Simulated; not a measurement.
**TiSi: pressure series**

The parent structure is TiSi (space group Pnma, No. 62; a = 6.535 Å, b = 3.647 Å, c = 5.009 Å; a cell from a computed database, its experimental status unchecked).

Cell and atoms are relaxed at each pressure.

Levels (PAW, earlier PAW set): PBE (420 eV, no spin-orbit coupling); r2SCAN (500 eV, spin-orbit coupling left out).

The base cell above is that of PBE; each level relaxes its own structures.

```tsv
case	shortest interatomic distance, PBE	shortest interatomic distance, r2SCAN
pressure −2 GPa	2.417 Å	2.399 Å
pressure −1 GPa	2.412 Å	2.394 Å
pressure 0.3 GPa	2.406 Å	2.389 Å
pressure 0.7 GPa	2.404 Å	2.387 Å
pressure 1.5 GPa	2.401 Å	2.384 Å
pressure 3 GPa	2.394 Å	2.378 Å
pressure 5 GPa	2.385 Å	2.370 Å
pressure 7.5 GPa	2.375 Å	2.360 Å
pressure 10 GPa	2.365 Å	2.351 Å
```

PBE lies above r2SCAN in every row, by 0.014 Å to 0.018 Å. They put the cases in the same order.

Load acts through the strain it causes; cell and atoms are relaxed under it. No phonon test of stability was made. Competing high-pressure phases were not computed. The final runs are not spin-polarised.
